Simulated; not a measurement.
Stackings of Ge double layers, with every atom bonded to four others. Each letter is one double layer, and the cubic form (ABC) is the diamond structure:

A. Ge, stacking ACBC
B. Ge, stacking ACBABABACBCBCBACAC
C. Ge, stacking AC
D. Ge, stacking ACBAC
E. Ge, stacking ACBCBCAC

Levels used, each named beside its values: PBE (plane waves to 420 eV, PAW); HSE06 (plane waves to 420 eV, PAW). Geometries and values that name no level are of the first. No spin–orbit coupling; PBE gaps are too small against experiment. HSE06 ran on meshes of its own (6×6×3); its edges and gaps are taken over the mesh and over extra points off it, mostly where PBE has its edges.

Order them by energy over the cubic form, lowest first.

D (6.9 meV/atom), A (8.4 meV/atom), B (11.6 meV/atom), E (13.1 meV/atom), C (17.7 meV/atom)
